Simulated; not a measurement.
The reference is WTe2 (space group P4_2/mnm, No. 136; a = 6.5963 Å, c = 3.5775 Å; a hypothetical phase, not in the database extracts checked).

The change: a hydrostatic pressure of 100 GPa.

Levels (PAW, earlier PAW set): PBEsol (420 eV, no SOC); PBEsol+SOC (420 eV, spin-orbit coupling included).

The geometry is relaxed with PBEsol.

* **PBEsol pressure**: 100.0 GPa

Q: Predict the pressure from PBEsol+SOC.

A: The pressure decreases by 0.2 GPa to 99.8 GPa.

Single points use the geometry relaxed with PBEsol. The spin-orbit shifts are approximate. Load acts through the strain it causes; cell and atoms are relaxed under it. No phonon test of stability was made. Competing high-pressure phases were not computed. No run is spin-polarised, so magnetic order was not tried.
